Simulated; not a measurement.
Input:

```
TiPbO3
1.0
    3.78115     0.00000     0.00000
    0.00000     3.78115     0.00000
    0.00000     0.00000     3.78115
Pb Ti O
1 1 3
Direct
  0.00000   0.00000   0.00000
  0.50000   0.50000   0.50000
  0.00000   0.50000   0.50000
  0.50000   0.50000   0.00000
  0.50000   0.00000   0.50000
```

Cubic perovskite phase, with the cell relaxed under a pressure of 30 GPa. No spin polarisation.

Level of theory: r2SCAN (PAW; 500 eV plane waves; scalar-relativistic without spin-orbit coupling). k-mesh 8×8×8 (Γ-centred); smearing 0.05 eV (Fermi–Dirac).

Problem. Predict the band gap, width of the top valence band, hole mass and gap character.

Solution. The band gap is 1.70 eV, the width of the top valence band comes out as 1.77 eV and the hole mass (principal values) comes out as 0.20, 0.72, 0.72 mₑ. The gap character is direct at X, though only just: the lowest conduction band is almost flat from Γ to X, within 0.01 eV.

Spin-orbit coupling is missing from the scalar runs, and it is large for Pb. Effective masses come from finite differences of ±0.01 Å⁻¹. Relaxations keep the symmetry of their start, so a distortion to a lower symmetry or another phase is not found. The cell may lie outside the range where this phase exists. No spin polarisation for TiPbO3.
